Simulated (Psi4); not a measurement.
Psi4 1.11, HF/def2-svp: Cr(NH)2(Cl)(NMe2) (C[N](C)[Cr](=[NH])(=[NH])[Cl]), 15 atoms. The geometry is a generated start, not checked to be a minimum at this level.

```yaml
task: energy
method: scf
basis: def2-svp
memory: 64 GB
scf_type: df (default)
guess: auto, which took SAD (default)
diis_max_vecs: 10 (default)
scf_initial_accelerator: adiis (default)
e_convergence: 1e-06 (default)
d_convergence: 1e-06 (default)
basis_functions: 159
```

It runs on a single node (Intel Xeon 6 (Granite Rapids), 96 cores on 1 socket, 2 hardware threads a core, 3 L3 cache groups, 3 NUMA nodes).

Times are wall-clock medians of two to five runs, from launch to exit, with nothing else on the machine. Processes are pinned to neighbouring cores unless said otherwise. The times hold for this build (conda-forge: OpenMP (LLVM), MKL, Libint2). Scratch files lie in a memory file system.

Started as
```bash
OMP_NUM_THREADS=32 psi4 -n 32 -o stdout input.dat
```
(32 threads, scf_type = df (default)) it takes 3.8 s and 30 SCF iterations.

**Question.** What happens to the run time with scf_type = cd?

**Answer.** About 9.0 s (2 runs within 1 %): 2.4× as long. The largest move is in set-up of the integrals (fitting, PK, Cholesky): 0.21 s to 6.0 s. What the program resolved moves too: JK builder from MemDFJK to CDJK. Launch, exit and the like take 1.1 s of the 3.8 s. Change in the result: energy 0.55 meV/atom.
